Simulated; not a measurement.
The reference is AlP in the zinc blende structure (space group F-43m, No. 216).

```
CELL_PARAMETERS angstrom
      0.00000     2.73931     2.73931
      2.73931     0.00000     2.73931
      2.73931     2.73931     0.00000
ATOMIC_POSITIONS crystal
  P  0.25000 0.25000 0.25000
  Al 0.00000 0.00000 0.00000
```

The other end (x = 1) is InP in the zinc blende structure (space group F-43m, No. 216): 25.76 Å³/atom, gap 1.03 eV.

Method: Kohn–Sham DFT with the r2SCAN functional, run with PAW and 500 eV plane waves, no spin-orbit coupling.

Before the change:

* **Shortest interatomic distance**: 2.372 Å

The change: In replaces 75.0 % of the Al, ordered in a cell of 8 atoms (starting symmetry Pmm2) and fully relaxed.

Starting cell:

```yaml
crystal:
  lattice:
    - [0.00000, -2.90288, -2.90288]
    - [-5.80576, 0.00000, 0.00000]
    - [0.00000, 5.80576, -5.80576]
  atoms:
    - { symbol: P, position: [0.50000, 0.75000, 0.00000] }
    - { symbol: P, position: [0.00000, 0.25000, 0.75000] }
    - { symbol: P, position: [0.50000, 0.75000, 0.50000] }
    - { symbol: P, position: [0.00000, 0.25000, 0.25000] }
    - { symbol: In, position: [0.00000, 0.00000, 0.00000] }
    - { symbol: Al, position: [0.50000, 0.50000, 0.75000] }
    - { symbol: In, position: [0.00000, 0.00000, 0.50000] }
    - { symbol: In, position: [0.50000, 0.50000, 0.25000] }
```

How does this affect the shortest interatomic distance and gap character?

The shortest interatomic distance rises by 0.0033 Å (2.372 Å → 2.376 Å); the gap character (in this cell's own zone, which can be folded) comes out as direct at Γ.

Each cell is one ordered arrangement of few atoms, which overstates ordering effects compared with a random alloy. Stability against distortions was not tested. Labels are those of the standard path for the cell's own space group.
